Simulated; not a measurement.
# A computed series for PbS: response to strain

The parent structure is PbS (space group Cmcm, No. 63; a = 4.111 Å, b = 11.626 Å, c = 4.269 Å; a cell from a computed database, its experimental status unchecked; a molecular crystal).

Strains are applied to the cell and any free atomic positions relax.

The values are results of DFT with PBE-D3(BJ), PAW potentials and a 420 eV plane-wave cutoff, scalar-relativistic without spin-orbit coupling, earlier PAW set, not measurements.

Notes on the quantities. energy relative to the base: free energy F.

| isotropic strain (%) | energy relative to the base (meV/atom) |
|---|---|
| -1.83 | 11.5 |
| -1 | 3.3 |
| 0 | 0.0 |
| 0.43 | 0.6 |
| 1.31 | 5.0 |
| 3.71 | ? |
| 5.4 | 56.8 |

### Question
Fit ΔE = Aε² + Bε³ (ε in %) to the rows shown and predict the withheld row.

### Answer
Least squares on the printed values gives A = 3.07 and B = -0.21 meV/atom (largest residual 0.2 meV/atom); this predicts 31.7 meV/atom, and the run gives 34.9 meV/atom, 3.2 higher.

Stability against distortions was not tested. The program warned that a D3 coordination switch lies within reach, so dispersion energies are less smooth here. This is not the structure that PbS has at room temperature and ambient pressure.
